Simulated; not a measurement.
BaZrO3, alloy series

The parent structure is BaZrO3 in the cubic perovskite structure (space group Pm-3m, No. 221; a = 4.205 Å).

The other end (x = 1) is ZrBeO3 in the cubic perovskite structure (space group Pm-3m, No. 221; a hypothetical phase, not in the database extracts checked): 13.45 Å³/atom, gap zero; this end may not be an ambient phase.

Be replaces a fraction x of Ba; each row is one arrangement (x, atoms in the cell, starting space group or random), with cell and atoms relaxed under its starting symmetry. This holds Be at the centre of the large twelve-fold Ba site, though so small an ion would tend to move off-centre. In arrangement A, Be and Ba alternate in layers along one cubic axis; in B, they form columns along one cubic axis that alternate in a checkerboard; in Fm-3m, they alternate in all three directions, as in rock salt.

Method: r2SCAN (plane waves to 500 eV, PAW, no spin-orbit coupling).

Notes on the quantities. mixing energy: to 0.01 eV only: unlike meshes or grids; against an end that may be hypothetical; deviation of the volume from the linear: Vegard-type) interpolation.

| variant | mixing energy | band gap | deviation of the volume from the linear |
|---|---|---|---|
| base | – | 3.73 eV | – |
| x(Be) = 0.5, 10 atoms, P4/mmm (arrangement B) | 0.00 eV/atom | 0.68 eV | 0.0 % |
| x(Be) = 0.5, 10 atoms, P4/mmm (arrangement A) | 0.00 eV/atom | 1.32 eV | -0.2 % |
| x(Be) = 0.5, 10 atoms, Fm-3m | +0.01 eV/atom | … | … |

Problem. Some entries are withheld; estimate them.

Solution. 
- x(Be) = 0.5, 10 atoms, Fm-3m, band gap: zero
- x(Be) = 0.5, 10 atoms, Fm-3m, deviation of the volume from the linear: +0.3 %

A case with no gap was solved on a k-mesh chosen for an insulator, which is coarse for it. These are small ordered cells, not random alloys; other orderings at the same x differ. Whether these cells are dynamically stable was not tested. All final runs are without spin polarisation. The zero or small gap of ZrBeO3 and BaZr2BeO6 can change with the level of theory.

The program is a quantum-chemistry and plane-wave code.
